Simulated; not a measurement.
Where the default PAW files enter, the runs use the earlier of the program's two default sets.

```xyz
24
Lattice="5.1491 0.0000 0.0000 0.0000 5.4591 0.0000 0.0000 0.0000 9.1942" Properties=species:S:1:pos:R:3 pbc="T T T"
Ti     4.4390     2.1977     3.4113
Ti     0.7101     3.2614     5.7829
Ti     3.2847     4.9273     5.7829
Ti     1.8644     0.5318     3.4113
Ti     1.8644     3.2614     1.1858
Ti     3.2847     2.1977     8.0084
Ti     0.7101     0.5318     8.0084
Ti     4.4390     4.9273     1.1858
O      2.7563     2.1290     2.4798
O      2.3928     3.3301     6.7144
O      4.9674     4.8586     6.7144
O      0.1817     0.6006     2.4798
O      0.1817     3.3301     2.1173
O      4.9674     2.1290     7.0769
O      2.3928     0.6006     7.0769
O      2.7563     4.8586     2.1173
O      0.9442     4.6467     0.0964
O      4.2049     0.8124     9.0978
O      1.6304     1.9172     9.0978
O      3.5188     3.5419     0.0964
O      3.5188     0.8124     4.5007
O      1.6304     4.6467     4.6935
O      4.2049     3.5419     4.6935
O      0.9442     1.9172     4.5007
```

Space group of this cell: Pbca. The cell is taken as given; by r2SCAN its mean pressure is -1.1 GPa.

The numbers are results of r2SCAN (plane waves, PAW), not measurements.

The current runs along the normal of the first two printed vectors; no spin-orbit coupling. Scaled by the factor s: the length along the current (ions clamped). Meshes 6×6×4 and 6×6 across the current in all rows. κ is read at the sampled energy nearest mid-gap, on a grid with steps of 0.13 to 0.14 eV, so its last digit is uncertain.

```tsv
s	mean pressure (GPa)	slowest mid-gap decay constant κ (1/Å)
0.97	6.7	0.463
1.00	-1.1	0.449
1.03	-7.8	?
```

Question: Take the slope of the slowest mid-gap decay constant κ against ln s from the two given rows, extrapolate to s = 1.03, and say what the run there gives.

Answer: Slope = (0.463 − 0.449) / ln 0.97 = -0.460 1/Å. The line gives 0.449 + (-0.460) × ln 1.03 = 0.435 1/Å. The run gives 0.437 1/Å, which is on the line as far as the energy grid can tell: the difference of 0.002 1/Å is too small to read as curvature.
